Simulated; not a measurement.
The reference is Ga$_{2}$O$_{3}$ (space group R-3m, No. 166; a hypothetical phase, not in the database extracts checked).

```cif
data_Ga2O3
_chemical_formula_sum 'Ga2 O3'
_space_group_name_H-M_alt 'P 1'
_space_group_IT_number 1
_cell_length_a 7.81031
_cell_length_b 7.81031
_cell_length_c 7.81031
_cell_angle_alpha 22.056
_cell_angle_beta 22.056
_cell_angle_gamma 22.056
loop_
_space_group_symop_operation_xyz
  'x, y, z'
loop_
_atom_site_label
_atom_site_type_symbol
_atom_site_fract_x
_atom_site_fract_y
_atom_site_fract_z
_atom_site_occupancy
Ga1 Ga 0.39440 0.39440 0.39440 1
Ga2 Ga 0.60560 0.60560 0.60560 1
O1 O 0.00000 0.00000 0.00000 1
O2 O 0.24000 0.24000 0.24000 1
O3 O 0.76000 0.76000 0.76000 1
```

Levels (PAW): PBEsol (420 eV, no SOC); HSE06 (420 eV, no SOC).

Its gap is 2.85 eV with PBEsol and 4.56 eV with HSE06.

Modification: cell and atoms relaxed at a pressure of 5 GPa.

With PBEsol the gap becomes 2.37 eV.

### Question
If the HSE06 correction stayed the same, what would the HSE06 gap be, and what does the HSE06 run give?

### Answer
A rigid correction of +1.71 eV gives 4.08 eV. The HSE06 run gives 4.12 eV, so the correction itself changes by +0.04 eV.

Single points use the geometry relaxed with PBEsol. HSE06 gaps are upper bounds (no full band path). Load acts through the strain it causes; cell and atoms are relaxed under it. The phase is layered and PBEsol has no dispersion correction, so the spacing between layers at zero pressure, and with it the gap's change under load, is uncertain. No phonon test of stability was made. No other phases were tried under pressure.
